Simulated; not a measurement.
# C54 TiSi2 (1 0 0) on silicon (0 0 1), B on 5 of 5 substrate sites at each interface (film strained to the substrate, faces as cut)

A periodic stack without vacuum, C54 TiSi2 (1 0 0) on silicon (0 0 1), B on 5 of 5 substrate sites at each interface (film strained to the substrate, faces as cut): substrate slab Si50B10, film Si32Ti16, surface cells [[-3, -1], [-1, -2]] and [[-2, -1], [0, -1]], film strained by +1.0 and +4.6 %, faces Si/Si and SiTi/SiTi as cut (like faces can put a slab off its formula).

The start was prepared with a machine-learned potential, and the result is one local minimum, with the in-plane cell held and forces under 0.04 eV/Å; the film can end far from its bulk form.

Method: PBE (plane waves to 420 eV, PAW). Scalar-relativistic, without spin–orbit coupling; the runs are not spin-polarised; PBE gaps are too small against experiment. Its k-point mesh 3×3×1, Fermi–Dirac width 0.05 eV.

interface area: 74.8 Å²
period: 24.75 Å
gaps between the outermost planes at the two interfaces: 0.42 and 0.40 Å
B–Si contacts across the interfaces within 1.22 times the sum of covalent radii: 16, mean 2.11 Å
B–Ti contacts across the interfaces within 1.22 times the sum of covalent radii: 12, mean 2.33 Å
Si–Ti contacts across the interfaces within 1.22 times the sum of covalent radii: 8, mean 2.96 Å
Si–Si contacts across the interfaces within 1.22 times the sum of covalent radii: 2, mean 2.35 Å
hole barrier (PBE): 0.09 eV
electron barrier (PBE): 0.52 eV

```xyz
108
Lattice="8.6488 -0.0001 0.0279 0.0000 8.6487 0.0467 -0.4981 -3.1663 24.7346" Properties=species:S:1:pos:R:3 pbc="T T T"
Si     7.4913     5.6627     1.3164
Si     3.1186     7.8416     1.8133
Si     5.4470     2.3503     1.4884
Si     2.1316     4.0698     1.7670
Si     0.0584     1.1645     1.5525
B      5.7431     6.0676     0.0682
B      1.1928     8.2578     1.4305
B      3.7418     3.0557     0.5953
B      0.5724     4.7665     0.5108
B      7.1331     1.7001     0.4346
Si     8.0346     3.3348     4.4141
Si     4.7441     4.9955     4.2936
Si     6.4795     8.4163     4.1831
Si     2.9318     1.5068     4.3677
Si     1.1786     6.6445     4.3661
Si     6.4188     4.1102     2.8531
Si     2.9590     5.8473     3.0453
Si     4.6087     0.6554     2.9300
Si     1.1533     2.4831     3.1591
Si     8.2886     7.4535     2.7472
Si     7.2261     5.8676     7.1378
Si     3.8110     7.5324     7.0390
Si     5.5070     2.3736     7.0013
Si     2.0597     4.1012     7.0662
Si     0.3320     0.6531     7.0179
Si     5.5975     6.7317     5.6553
Si     2.0451     8.3952     5.7164
Si     3.7942     3.2853     5.6644
Si     0.2867     4.9906     5.7789
Si     7.2421     1.4897     5.6383
Si     8.0869     3.2027     9.7736
Si     4.6226     4.9009     9.8455
Si     6.3228    -0.1943     9.6944
Si     2.9786     1.5061     9.8231
Si     1.2125     6.7223     9.7912
Si     6.3510     4.0824     8.4301
Si     2.9339     5.8053     8.4401
Si     4.6164     0.6618     8.3420
Si     1.2165     2.3507     8.4332
Si     8.1141     7.5942     8.4739
Si     7.1784     5.8941    12.3111
Si     3.7998     7.5076    12.6417
Si     5.6612     2.2164    12.7653
Si     1.9729     4.0640    12.5179
Si     0.3350     0.6078    12.4110
Si     5.4197     6.7507    11.0760
Si     2.1282    -0.2400    11.1650
Si     3.8484     3.1741    11.3272
Si     0.3190     4.9426    11.0700
Si     7.2152     1.4416    11.1206
B      7.2098     3.0132    14.0755
B      4.4850     5.0751    15.0466
B      6.5777    -0.5219    14.9403
B      3.1006     0.7933    15.3949
B      1.1075     6.4255    14.8756
Si     6.0714     4.5650    13.9025
Si     2.8150     5.7379    13.9828
Si     4.8559     0.3948    14.1587
Si     0.4882     2.5921    13.6678
Si     8.1476    -1.1883    13.6862
Si     7.3610     4.8942    17.1788
Si     3.4607     0.8169    17.4290
Si     0.2938     0.5863    17.0854
Si     4.4812     4.7950    17.2123
Si     6.8560    -1.6327    18.4298
Si     2.4562     2.8868    18.3086
Si     0.9548    -1.5943    18.3701
Si     5.3855     2.6870    18.2790
Si     7.5068     0.5483    19.4896
Si     3.1227     4.9629    19.5460
Si     0.3309     4.8938    19.4867
Si     4.7597     0.5580    19.5840
Si     6.7961     2.6835    16.0024
Si     2.1712    -0.9315    16.0363
Si     1.4334     2.4015    15.8151
Si     5.4865    -2.0046    15.9592
Si     7.5281     4.8099    21.9736
Si     3.1294     0.5695    21.7973
Si     0.3983     0.5301    21.7420
Si     4.5570     5.0228    21.9146
Si     6.6093    -1.7323    23.0154
Si     2.4599     2.7304    23.0604
Si     0.8928    -1.6126    23.0573
Si     5.5839     2.9568    22.7529
Si     7.6545     0.1057    24.2302
Si     3.5696    -4.1496    24.3576
Si     0.2872    -3.8537    24.1817
Si     4.3173     1.1945    24.1550
Si     6.9598     2.6790    20.6357
Si     2.4460    -1.5705    20.7044
Si     0.9944     2.7478    20.6753
Si     5.3098    -1.5751    20.6854
Ti     1.6883     5.0467    16.9290
Ti     6.1049     0.4162    17.0445
Ti    -0.3524     2.7453    18.2029
Ti     3.9097    -1.5762    18.2427
Ti     1.7895     0.6182    19.4436
Ti     6.0396     4.8591    19.5637
Ti    -0.4933    -1.5728    16.1189
Ti     4.0447     2.7318    15.8428
Ti     1.7484     4.8995    21.9690
Ti     6.0843     0.5617    21.9720
Ti    -0.4042     2.5434    23.1417
Ti     3.8328    -1.4680    23.2912
Ti     1.6596     0.5717    24.0345
Ti     6.1632    -3.8009    24.3579
Ti    -0.4446    -1.6432    20.7071
Ti     3.9434     2.7818    20.6825
```
